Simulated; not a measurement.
A run: SiO2 with a change (pressure 0.9 GPa); LDA, without spin-orbit coupling.

Input:

Input:
```yaml
crystal:
  lattice:
    - [4.8658486656, 0, 0]
    - [-2.4329243328, 4.2139485553, 0]
    - [0, 0, 5.3652244756]
  atoms:
    - { symbol: Si, position: [0, 0.4647529318, 0.3333333333] }
    - { symbol: Si, position: [0.5352470682, 0.5352470682, 0] }
    - { symbol: Si, position: [0.4647529318, 0, 0.6666666667] }
    - { symbol: O, position: [0.2761122948, 0.4111423559, 0.2211883266] }
    - { symbol: O, position: [0.5888576441, 0.8649699389, 0.8878549932] }
    - { symbol: O, position: [0.7238877052, 0.1350300611, 0.4454783401] }
    - { symbol: O, position: [0.8649699389, 0.5888576441, 0.1121450068] }
    - { symbol: O, position: [0.4111423559, 0.2761122948, 0.7788116734] }
    - { symbol: O, position: [0.1350300611, 0.7238877052, 0.5545216599] }
basis: { ecutwfc: 420, ecutrho_ratio: 4, xc_grid: 2, fft_grid_basis: typed }
kpoints: { mp_grid: { grid: [8, 8, 6] } }
hamiltonian:
  xc: lda
  dispersion: none
  pseudopotentials: { kind: paw }
scf: { occupations: { method: fermi_dirac, width: 0.05 } }
relax: { f_tol: 0.01, max_steps: 60, cell: { stress_tol: 0.02, p_target: 0.9 } }
output: { forces: true, stress: true }
checkpoint: { write: state.ck, write_every: 1000 }
```

Output (explanatory and most iteration lines left out):

```
Relaxation: its limit of steps is 60 (relax.max_steps)
Pseudopotential: Si, paw, valence charge 4
Pseudopotential: O, paw, valence charge 6
Crystal: 9 atoms, lattice volume = 110.011 Å³
Basis set: ecut = 420 eV, 2135 PW (Γ), exchange–correlation on 72×72×72 points (8 copies of the dense FFT grid, shifted against one another)
Bands: 33, of which v1, the nominal top of the filled ones, is band 24 counted from 1 (23 counted from 0)
Symmetry: 6 space group operations
Space group: P3221 (ITA 154), of the structure as read, at distance tolerance 4.8e-5 Å
k-points: 50 of 384 (time reversal used)
Functional: x = slater, c = lda
SCF iter   1: F=—  HF=-5168.216765 eV  |F-HF|=—  |Δ(HF+E_count)|=         —  Δρ=1.40e-2  dr2=1.92e-1  ethr=1.77e-3  ⟨swp⟩=6.9  Hψ=9021  notcnv=0  defer=34
SCF iter   2: F=—  HF=-5168.162508 eV  |F-HF|=—  |Δ(HF+E_count)|=   5.43e-2  Δρ=3.66e-3  dr2=5.54e-3  ethr=4.00e-4  ⟨swp⟩=2.2  Hψ=3209  notcnv=0  defer=147
SCF 1 converged in 6 iterations: F = -5168.160636 eV  dr2 = 2.42e-8
relax step   1: F+E_penalty+E_count = -5168.16063639 eV  Δ(F+E_penalty+E_count) = +0.000e0 eV  max|allowed force component| = 5.988e-4 eV/Å  Δτ_max = 0.0000 Å  P = -0.002 GPa  Ω = 110.011 Å³  (6 SCF iters, dr2 threshold 1.00e-7 eV, accepted)
[... steps on the carried basis left out ...]
relax step  10: F+E_penalty+E_count = -5168.15390027 eV  Δ(F+E_penalty+E_count) = +3.654e-4 eV  max|allowed force component| = 2.009e-4 eV/Å  Δτ_max = 0.0000 Å  P = +0.894 GPa  Ω = 107.389 Å³  stress off target by 7.31e-3 GPa  SCF on the basis re-selected at this cell (its energy is not comparable with the rows above)  (5 SCF iters)
SCF converged after 5 iterations
Free energy (F): -5168.153900 eV
Internal energy: -5168.153900 eV  (E = F + TS)
E sigma→0 (E₀):  -5168.153900 eV
Fermi energy:    5.760399 eV
--- Forces (eV/Å), atoms counted from 1 ---
  atom   1  Si    -0.00007047     0.00012206     0.00000000
  atom   2  Si    -0.00007047    -0.00012206    -0.00000000
  atom   3  Si     0.00014094     0.00000000    -0.00000000
  atom   4  O     -0.00016825    -0.00011042     0.00015281
  atom   5  O      0.00017975    -0.00009050     0.00015281
  atom   6  O      0.00017975     0.00009050    -0.00015281
  atom   7  O     -0.00016825     0.00011042    -0.00015281
  atom   8  O     -0.00001150    -0.00020092    -0.00015281
  atom   9  O     -0.00001150     0.00020092     0.00015281
--- Stress (GPa, compression-positive) ---
        0.892692       0.000000      -0.000000
        0.000000       0.892692      -0.000000
       -0.000000      -0.000000       0.895675
  P = ⅓ Tr σ = 0.8937 GPa (8.937 kbar)
--- Relaxed structure (7 steps of the walk, 7 accepted, 3 SCFs on fresh bases) ---
  cell:  # Å, volume = 107.3886 Å³
    - [4.822786462248384, 0.0, -3.259637145448976e-35]
    - [-2.411393231124192, 4.1766555933347815, 7.275675722880897e-35]
    - [-3.594169526509043e-35, 7.188339053018086e-35, 5.331278132945148]
  atoms:
    - { symbol: Si, position: [-2.7755575615628914e-17, 0.4610466918215678, 0.33333333333333326] }
    - { symbol: Si, position: [0.5389533081784319, 0.5389533081784319, 0.0] }
    - { symbol: Si, position: [0.4610466918215679, -3.4305186161217036e-20, 0.6666666666666666] }
    - { symbol: O, position: [0.28207900111266715, 0.40910254463244505, 0.22584934311918237] }
    - { symbol: O, position: [0.5908974553675551, 0.8729764564802223, 0.8925160097858487] }
    - { symbol: O, position: [0.7179209988873329, 0.12702354351977788, 0.44081732354748415] }
    - { symbol: O, position: [0.8729764564802219, 0.5908974553675548, 0.10748399021415095] }
    - { symbol: O, position: [0.40910254463244494, 0.28207900111266715, 0.7741506568808177] }
    - { symbol: O, position: [0.1270235435197778, 0.7179209988873329, 0.5591826764525156] }
```

Load acts through the strain it causes; cell and atoms are relaxed under it. Stability against distortions was not tested. The cell was made from SiO₂ (space group P3_221, No. 154) by this change: pressure 0.9 GPa.
